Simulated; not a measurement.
Here is the system:

```yaml
crystal:
  lattice:
    - [1.85505, 1.07101, 7.69493]
    - [-1.85505, 1.07101, 7.69493]
    - [0.00000, -2.14202, 7.69493]
  atoms:
    - { symbol: Ga, position: [0.94756, 0.94756, 0.94756] }
    - { symbol: Ga, position: [0.05204, 0.05204, 0.05204] }
    - { symbol: Se, position: [0.23005, 0.23005, 0.23005] }
    - { symbol: Se, position: [0.43635, 0.43635, 0.43635] }
```

Calculation: PBEsol+D3BJ with spin-orbit coupling, rigid bands (plane waves, PAW). Condition of this run: spin-orbit coupling switched on. How the cell was made: cell and atoms relaxed with PBEsol+d3bj.

What conductivity effective mass do dilute holes have at 300 K?

1.14 (x), 1.14 (y), 0.097 (z) mₑ.

What conductivity effective mass do dilute electrons have at 300 K?

0.31 (x), 0.31 (y), 0.26 (z) mₑ.

And the band gap?

0.74 eV at this level; semilocal functionals usually fall short of the measured gap.

Rigid bands, one relaxation time for all states, no polarons. Geometry: cell and atoms relaxed with PBEsol+D3(BJ).

Computed structure with no diffraction record at hand here (it may be known, metastable or hypothetical): GaSe (R3m). PBEsol with a dispersion correction tends to overbind, so the cell can be several per cent short, in bad cases over ten, which usually narrows a gap: GaSe (R3m).
